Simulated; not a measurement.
Start of a relaxation of (Ca,Sr)ZrO3 alloy cell CaSrZr2O6 (GdFeO3-type perovskite start), prepared with a machine-learned potential:

```xyz
20
Lattice="0.0000 0.0000 5.7548 5.8690 0.0000 0.0000 0.0000 8.2013 0.0000" Properties=species:S:1:pos:R:3 pbc="T T T"
Sr     3.1235     2.0503     0.0391
Ca     2.6517     6.1510     5.6842
Sr     5.6800     6.1510     2.9165
Ca     0.2828     2.0503     2.8068
Zr    -0.0100     0.0058    -0.0002
Zr     2.9445    -0.0058     2.8772
Zr     2.9445     4.1064     2.8772
Zr    -0.0100     4.0949    -0.0002
O      1.6818     3.7228     1.2219
O      4.1069     4.5212     4.6185
O      1.2527     4.4785     4.0993
O      4.6966     3.6801     1.7411
O      4.6966     0.4206     1.7411
O      1.2527     7.8235     4.0993
O      4.1069     7.7807     4.6185
O      1.6818     0.3778     1.2219
O      5.7091     2.0503     5.1558
O      0.2207     6.1510     0.4597
O      3.0944     6.1510     2.2783
O      2.7138     2.0503     3.3371
```

Level of theory: PBE (plane waves to 420 eV, PAW). Scalar-relativistic, without spin–orbit coupling. Its k-point mesh 4×4×3, Fermi–Dirac width 0.01 eV.

Held fixed: nothing of the cell; free forces relaxed under 0.03 eV/Å.

Q: What does it relax into, and how much energy is released?

A: The energy falls by 0.039 eV, and the end has space group Pmn2_1, which the start had and the run cannot lower.

```xyz
20
Lattice="0.0000 0.0000 5.7196 5.8515 0.0000 0.0000 0.0000 8.1549 0.0000" Properties=species:S:1:pos:R:3 pbc="T T T"
Sr     3.1175     2.0387     0.0459
Ca     2.6287     6.1162     5.6305
Sr     5.6598     6.1162     2.9057
Ca     0.2971     2.0387     2.7707
Zr    -0.0119     0.0063    -0.0026
Zr     2.9377    -0.0063     2.8572
Zr     2.9377     4.0838     2.8572
Zr    -0.0119     4.0711    -0.0026
O      1.6555     3.6932     1.2384
O      4.1046     4.5017     4.5792
O      1.2702     4.4618     4.0982
O      4.6727     3.6533     1.7194
O      4.6727     0.4242     1.7194
O      1.2702     7.7707     4.0982
O      4.1046     7.7307     4.5792
O      1.6555     0.3843     1.2384
O      5.7080     2.0387     5.1149
O      0.2038     6.1162     0.4569
O      3.0692     6.1162     2.2551
O      2.7220     2.0387     3.3167
```
